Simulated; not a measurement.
Consider the following.

```
PbS
1.0
    4.96171    -0.01575    -0.00350
   -2.49450     4.39061    -0.03008
   -0.00419    -0.04397     5.98426
Pb S
2 2
Direct
  0.66452   0.33065   0.24995
  0.33548   0.66935   0.75005
  0.66656   0.33331   0.74980
  0.33344   0.66669   0.25020
```

No spin polarisation.

All numbers come from r2SCAN, PAW, 500 eV (spin-orbit coupling left out). k-mesh 8×8×6 (Γ-centred); smearing 0.05 eV (Fermi–Dirac).

What is the computed gap character?

Direct at k = (1/4, 3/8, -1/2) in the run's primitive reciprocal basis. This is a point of the k-mesh; the true band edges may lie between mesh points, as the mesh leaves out H (1/3, 1/3, 1/2), where the unstrained cell has its gap.

What is the computed band gap?

1.72 eV.

What is the computed stress (xx, yy, zz, yz, xz, xy; compression positive)?

(-0.28, -0.21, -0.10, 0.21, 0.02, -0.01) GPa.

Spin-orbit coupling, missing from the scalar runs, can matter with Pb. The cells carry an imposed strain or load. Whether these cells are dynamically stable was not tested. The cell was made from PbS (space group P6_3/mmc, No. 194; a hypothetical phase, not in the database extracts checked) by this change: strain tensor (xx, yy, zz, yz, xz, xy) = (−0.79, +1.19, +0.03, −0.74, −0.07, −0.32) %.
